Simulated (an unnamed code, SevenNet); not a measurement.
# GaSe (P-6m2, No. 187): properties by level of theory

```
level (code)           lattice parameter a (Å)  lattice parameter c (Å)
---------------------  -----------------------  -----------------------
SevenNet-0                               3.821                   17.393
SevenNet-l3i5                            3.820                   17.392
LDA (unnamed code)                               ___                   15.639
PBE-D3(BJ) (unnamed code)                        ___                   15.864
r²SCAN+rVV10 (unnamed code)                    3.755                   16.064
```

Task: Complete the blanks.

Result: 
- LDA (unnamed code), lattice parameter a (Å): 3.714
- PBE-D3(BJ) (unnamed code), lattice parameter a (Å): 3.772

Caveats: The SevenNet potentials were trained on PBE and PBE+U data without a dispersion term, which leaves the layers of GaSe too weakly bound and c too long. LDA has no dispersion term either, though it tends to give short spacings of layers, chains or molecules (LDA). The unnamed code's density-functional and Hartree–Fock values are scalar-relativistic unless marked +SOC, with PAW data made under PBE.

The computed numbers hold no vibrational or temperature effects.
